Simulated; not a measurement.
A structure of In2O3-ML monolayer (In2O3-ML a predicted or substrate-bound sheet, here free) off equilibrium:

```xyz
5
Lattice="3.4048 0.0000 0.0000 -1.7024 2.9487 0.0000 0.0000 0.0000 23.2740" Properties=species:S:1:pos:R:3 pbc="T T T"
O      0.0000     1.9658     9.1539
In     1.7024     0.9829     9.9011
O      1.7024     0.9829    11.9183
In     0.0000     0.0000    13.2518
O      0.0000     1.9658    14.0392
```

Computed with PBE+D3(BJ) (plane waves to 420 eV, PAW). Spin–orbit coupling is left out. Its k-point mesh 12×12×1, Fermi–Dirac width 0.01 eV. A dipole correction is on.

Problem. What forces act on the atoms (eV/Å, in the order given)?

Solution. 
| atom | Fx | Fy | Fz |
|---|---|---|---|
| O1 | 0.000 | 0.000 | -0.043 |
| In2 | 0.000 | 0.000 | 0.062 |
| O3 | 0.000 | 0.000 | -0.040 |
| In4 | 0.000 | 0.000 | 0.060 |
| O5 | 0.000 | 0.000 | -0.039 |
